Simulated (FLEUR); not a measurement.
## Several settings converged on the (111) slab of Si (cut from a parent of space group no. 227; 4 atoms in the cell)

```
Si
1.0
    3.82878     0.00000     0.00000
    1.91439     3.31582     0.00000
    0.00000     0.00000    19.47089
Si
4
Direct
  0.25000   0.25000   0.35951
  0.25000   0.25000   0.47993
  0.58333   0.58333   0.52007
  0.58333   0.58333   0.64049
```

Base method: PBEsol, all-electron FLAPW (FLEUR, film geometry), scalar-relativistic valence.

Base settings: Kmax = 4 1/bohr; GmaxXC = 16 1/bohr; xcFunctional = PBEs; jspins = 1; l_soc = F; mode = hist; fermiSmearingEnergy = 0.00036749 Htr; mesh (inpgen div1-3) = 3 3 1; inpgen gamma flag = false; Gmax = 16 1/bohr.

Core times come from one kind of shared machine, to one figure; runs under 30 s give none.

**The k-point mesh**

Moved along: kpt_gamma.

Only quantities that move along the ladder and can be compared are tabulated.

```tsv
kpt_div	free energy less the last step's (meV/atom)	largest difference of a force vector from the last step's (eV/Å)	core time / last (rough)
2 2 1	104.24	0.594	0.3
3 3 1	164.26	0.316	0.3
4 4 1	38.95	0.057	0.3
5 5 1	8.48	0.091	0.3
7 7 1	1.83	0.011	0.3
10 10 1	1.88	0.007	0.4
12 12 1	-1.40	0.006	0.5
14 14 1	0.05	0.010	0.4
16 16 1	0.91	0.007	0.6
19 19 1	0.35	0.002	1
22 22 1	0.00	0.000	1
```

Coarsest kpt_div that holds the forces within 0.005 eV/Å of the last step, with all finer ones: 19 19 1; the step before is off by 0.007 eV/Å.

Coarsest kpt_div that holds the free energy within 5 meV/atom of the last step, with all finer ones: 7 7 1, at about 0.3 of the last step's time; the step before is off by 8.5 meV/atom.

**The basis cutoff**

Moved along: Gmax, GmaxXC.

The mesh stays at the base's, so the ladder's end is converged at best in this setting alone.

Only quantities that move along the ladder and can be compared are tabulated.

```csv
Kmax,free energy less the last step's (meV/atom),largest difference of a force vector from the last step's (eV/Å),core time / last (rough)
2.83 1/bohr,22.07,0.021,0.1
3.1 1/bohr,7.80,0.004,0.1
3.35 1/bohr,3.35,0.001,0.1
3.69 1/bohr,1.00,0.003,0.2
4 1/bohr,0.37,0.001,0.2
4.38 1/bohr,0.14,0.001,0.2
4.9 1/bohr,0.04,0.001,0.4
5.66 1/bohr,0.00,0.000,1
```

Coarsest Kmax that holds the forces within 0.01 eV/Å of the last step, with all finer ones: 3.1 1/bohr, at about 0.1 of the last step's time; the step before is off by 0.021 eV/Å.

Coarsest Kmax that holds the free energy within 5 meV/atom of the last step, with all finer ones: 3.35 1/bohr, at about 0.1 of the last step's time; the step before is off by 7.8 meV/atom.

**The setting dTilda**

The mesh stays at the base's, so the ladder's end is converged at best in this setting alone.

Only quantities that move along the ladder and can be compared are tabulated.

```tsv
dTilda	free energy less the last step's (meV/atom)	largest difference of a force vector from the last step's (eV/Å)	core time / last (rough)
17.24 bohr	31.72	0.105	0.4
18.24 bohr	0.05	0.004	0.3
19.24 bohr	-0.07	0.003	0.2
20.24 bohr	-0.15	0.006	0.6
22.24 bohr	0.00	0.000	1
```

Coarsest dTilda that holds the free energy within 5 meV/atom of the last step, with all finer ones: 18.24 bohr, at about 0.3 of the last step's time; the step before is off by 32 meV/atom.

Coarsest dTilda that holds the forces within 0.02 eV/Å of the last step, with all finer ones: 18.24 bohr, at about 0.3 of the last step's time; the step before is off by 0.10 eV/Å.

On the base run: the starting cell has typed, rounded lattice constants, without a prior relaxation at this level. The slab is cut from that crystal, and its faces are unrelaxed. The cut runs through the (111) bilayers: each face atom keeps one bond and has three dangling bonds, where the usual (111) termination leaves one. Its lattice was rescaled by up to half a per cent. Spin polarisation is off, though cut faces can carry moments. Values depend on the basis (sphere radii, cutoffs, local orbitals), which need not be converged.

Left out of this page: 2 runs of the series failed or unconverged.
